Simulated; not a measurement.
Consider La vacancy in LaNbO4 (C2/c), charge state -3. Computed with PBE, PAW (plane waves to 420 eV).

Settings: 96 host sites, the relaxed PBE lattice, the Γ point alone, smearing 0.01 eV, spin-restricted, no image-charge correction. Energies are static. Spin-orbit coupling is left out. The charge state is imposed; whether it is stable for some Fermi level was not computed. Forms of the defect that were not tried may lie lower.

Barriers: single points on a 2×2×2 k-point mesh shifted by half a step at the bands' geometries.

Relaxed starting cell (atoms counted from 1):

```yaml
crystal:
  lattice:
    - [15.33225, 0.00000, -0.47545]
    - [0.00000, 11.73947, 0.00000]
    - [-7.40209, 0.00000, 7.92836]
  atoms:
    - { symbol: La, position: [0.25011, 0.87458, 0.87504] }
    - { symbol: La, position: [0.75015, 0.87508, 0.37500] }
    - { symbol: La, position: [0.74998, 0.87543, 0.87491] }
    - { symbol: La, position: [0.00750, 0.63206, 0.13160] }
    - { symbol: La, position: [0.00011, 0.62686, 0.62385] }
    - { symbol: La, position: [0.50013, 0.62680, 0.12616] }
    - { symbol: La, position: [0.49260, 0.63200, 0.61834] }
    - { symbol: Nb, position: [0.00074, 0.87745, 0.37536] }
    - { symbol: Nb, position: [0.99988, 0.87490, 0.87533] }
    - { symbol: Nb, position: [0.49946, 0.87716, 0.37456] }
    - { symbol: Nb, position: [0.50026, 0.87491, 0.87470] }
    - { symbol: Nb, position: [0.25124, 0.61920, 0.12184] }
    - { symbol: Nb, position: [0.24892, 0.61905, 0.62816] }
    - { symbol: Nb, position: [0.74765, 0.62275, 0.12069] }
    - { symbol: Nb, position: [0.75252, 0.62288, 0.62925] }
    - { symbol: O, position: [0.37361, 0.95938, 0.16785] }
    - { symbol: O, position: [0.39258, 0.97305, 0.69625] }
    - { symbol: O, position: [0.87184, 0.95823, 0.16849] }
    - { symbol: O, position: [0.87484, 0.95842, 0.67032] }
    - { symbol: O, position: [0.37254, 0.53622, 0.33024] }
    - { symbol: O, position: [0.36956, 0.53256, 0.83343] }
    - { symbol: O, position: [0.87179, 0.53947, 0.32529] }
    - { symbol: O, position: [0.87876, 0.54012, 0.83047] }
    - { symbol: O, position: [0.10740, 0.97307, 0.05384] }
    - { symbol: O, position: [0.12659, 0.95948, 0.58239] }
    - { symbol: O, position: [0.62536, 0.95841, 0.07970] }
    - { symbol: O, position: [0.62811, 0.95817, 0.58127] }
    - { symbol: O, position: [0.12748, 0.53625, 0.41959] }
    - { symbol: O, position: [0.13068, 0.53265, 0.91667] }
    - { symbol: O, position: [0.62846, 0.53945, 0.42481] }
    - { symbol: O, position: [0.62131, 0.54005, 0.91946] }
    - { symbol: O, position: [0.42997, 0.77830, 0.41308] }
    - { symbol: O, position: [0.42249, 0.79263, 0.92523] }
    - { symbol: O, position: [0.92169, 0.79288, 0.42180] }
    - { symbol: O, position: [0.91989, 0.79125, 0.92094] }
    - { symbol: O, position: [0.32781, 0.70592, 0.07419] }
    - { symbol: O, position: [0.33772, 0.70182, 0.60666] }
    - { symbol: O, position: [0.82421, 0.70615, 0.07372] }
    - { symbol: O, position: [0.82866, 0.70937, 0.58115] }
    - { symbol: O, position: [0.07007, 0.77854, 0.33666] }
    - { symbol: O, position: [0.07779, 0.79266, 0.82494] }
    - { symbol: O, position: [0.57865, 0.79273, 0.32823] }
    - { symbol: O, position: [0.58007, 0.79128, 0.82878] }
    - { symbol: O, position: [0.16230, 0.70186, 0.14324] }
    - { symbol: O, position: [0.17247, 0.70587, 0.67590] }
    - { symbol: O, position: [0.67162, 0.70935, 0.16884] }
    - { symbol: O, position: [0.67579, 0.70620, 0.67600] }
    - { symbol: La, position: [0.99891, 0.37558, 0.37095] }
    - { symbol: La, position: [0.00292, 0.37436, 0.87668] }
    - { symbol: La, position: [0.50121, 0.37557, 0.37900] }
    - { symbol: La, position: [0.49721, 0.37437, 0.87335] }
    - { symbol: La, position: [0.25087, 0.11839, 0.13331] }
    - { symbol: La, position: [0.24924, 0.11842, 0.61672] }
    - { symbol: La, position: [0.74910, 0.12389, 0.12399] }
    - { symbol: La, position: [0.75098, 0.12388, 0.62592] }
    - { symbol: Nb, position: [0.25003, 0.37590, 0.37499] }
    - { symbol: Nb, position: [0.25007, 0.37991, 0.87502] }
    - { symbol: Nb, position: [0.75011, 0.37611, 0.37504] }
    - { symbol: Nb, position: [0.75004, 0.37217, 0.87495] }
    - { symbol: Nb, position: [0.99591, 0.12881, 0.11968] }
    - { symbol: Nb, position: [0.00204, 0.12591, 0.62461] }
    - { symbol: Nb, position: [0.49815, 0.12595, 0.12550] }
    - { symbol: Nb, position: [0.50416, 0.12897, 0.63029] }
    - { symbol: O, position: [0.12864, 0.46006, 0.17177] }
    - { symbol: O, position: [0.12498, 0.45977, 0.66596] }
    - { symbol: O, position: [0.62710, 0.46040, 0.17336] }
    - { symbol: O, position: [0.63092, 0.46097, 0.67775] }
    - { symbol: O, position: [0.10592, 0.04714, 0.31980] }
    - { symbol: O, position: [0.12549, 0.04359, 0.82545] }
    - { symbol: O, position: [0.62239, 0.04067, 0.32657] }
    - { symbol: O, position: [0.62884, 0.04381, 0.83209] }
    - { symbol: O, position: [0.37528, 0.45968, 0.08409] }
    - { symbol: O, position: [0.37135, 0.46015, 0.57816] }
    - { symbol: O, position: [0.86908, 0.46101, 0.07215] }
    - { symbol: O, position: [0.87319, 0.46035, 0.57676] }
    - { symbol: O, position: [0.39392, 0.04731, 0.43029] }
    - { symbol: O, position: [0.37471, 0.04356, 0.92477] }
    - { symbol: O, position: [0.87784, 0.04067, 0.42345] }
    - { symbol: O, position: [0.87110, 0.04381, 0.91772] }
    - { symbol: O, position: [0.16925, 0.29046, 0.41566] }
    - { symbol: O, position: [0.17268, 0.28989, 0.91662] }
    - { symbol: O, position: [0.67215, 0.29063, 0.42004] }
    - { symbol: O, position: [0.66737, 0.29106, 0.91755] }
    - { symbol: O, position: [0.08183, 0.21352, 0.08453] }
    - { symbol: O, position: [0.07622, 0.20981, 0.57250] }
    - { symbol: O, position: [0.57778, 0.21043, 0.08100] }
    - { symbol: O, position: [0.58764, 0.21677, 0.59306] }
    - { symbol: O, position: [0.33082, 0.29050, 0.33432] }
    - { symbol: O, position: [0.32741, 0.28982, 0.83340] }
    - { symbol: O, position: [0.82794, 0.29066, 0.32982] }
    - { symbol: O, position: [0.83268, 0.29118, 0.83221] }
    - { symbol: O, position: [0.42388, 0.20975, 0.17756] }
    - { symbol: O, position: [0.41826, 0.21366, 0.66549] }
    - { symbol: O, position: [0.91243, 0.21680, 0.15672] }
    - { symbol: O, position: [0.92231, 0.21041, 0.66893] }
```
Cell charge -3.

End state 1 differs by these moves (Å; atoms that move under 0.15 Å are left out):

```json
[
 {"atom": "16", "element": "O", "Δx": "0.22", "Δy": "-0.07", "Δz": "0.08"},
 {"atom": "17", "element": "O", "Δx": "-0.11", "Δy": "-0.19", "Δz": "-0.17"},
 {"atom": "24", "element": "O", "Δx": "-0.14", "Δy": "-0.23", "Δz": "0.12"},
 {"atom": "32", "element": "O", "Δx": "-0.20", "Δy": "0.10", "Δz": "0.02"},
 {"atom": "37", "element": "O", "Δx": "0.01", "Δy": "0.10", "Δz": "-0.19"},
 {"atom": "40", "element": "O", "Δx": "0.20", "Δy": "0.14", "Δz": "-0.12"},
 {"atom": "42", "element": "O", "Δx": "0.03", "Δy": "-0.11", "Δz": "0.11"},
 {"atom": "44", "element": "O", "Δx": "-0.06", "Δy": "0.10", "Δz": "0.17"},
 {"atom": "52", "element": "La", "Δx": "-1.75", "Δy": "-2.78", "Δz": "1.84"},
 {"atom": "68", "element": "O", "Δx": "0.22", "Δy": "-0.07", "Δz": "0.08"},
 {"atom": "69", "element": "O", "Δx": "-0.12", "Δy": "-0.19", "Δz": "-0.17"},
 {"atom": "76", "element": "O", "Δx": "-0.14", "Δy": "-0.23", "Δz": "0.12"},
 {"atom": "81", "element": "O", "Δx": "0.01", "Δy": "0.10", "Δz": "-0.19"},
 {"atom": "84", "element": "O", "Δx": "-0.20", "Δy": "0.10", "Δz": "0.01"},
 {"atom": "88", "element": "O", "Δx": "-0.06", "Δy": "0.10", "Δz": "0.17"},
 {"atom": "92", "element": "O", "Δx": "0.20", "Δy": "0.15", "Δz": "-0.13"},
 {"atom": "94", "element": "O", "Δx": "0.03", "Δy": "-0.11", "Δz": "0.11"}
]
```

Problem. Predict the forward and backward barriers to end state 1 from PBE, PAW.

Solution. forward 2.12 eV, backward 2.12 eV; at the saddle point atom 52 has neighbours 2 O at 2.21, 2 O at 2.49 Å. The check of the saddle point's order was inconclusive, and it lies on a symmetry element of the cell, where a band can be held.

End state 2 differs by these moves (Å; atoms that move under 0.15 Å are left out):

```csv
atom,element,Δx,Δy,Δz
4,La,1.84,2.77,1.77
17,O,-0.14,-0.15,-0.20
19,O,0.11,0.11,-0.03
21,O,0.11,0.11,-0.03
23,O,-0.14,-0.15,-0.20
24,O,0.03,-0.10,0.20
25,O,-0.13,0.10,0.01
28,O,0.02,-0.10,0.21
29,O,-0.13,0.10,0.01
32,O,-0.17,0.19,0.11
35,O,0.08,0.09,-0.22
37,O,0.08,0.09,-0.22
38,O,-0.17,0.18,0.11
40,O,0.11,0.24,0.15
44,O,0.11,0.24,0.15
64,O,0.16,-0.08,0.06
68,O,0.16,-0.08,0.06
74,O,-0.20,-0.09,-0.01
76,O,-0.19,-0.09,-0.01
```

Problem. What is the computed forward and backward barriers to end state 2 (PBE, PAW)?

Solution. forward 2.11 eV, backward 2.11 eV; at the saddle point atom 4 has neighbours 2 O at 2.21, O at 2.49, O at 2.50 Å. The check of the saddle point's order was inconclusive, and it lies on a symmetry element of the cell, where a band can be held.
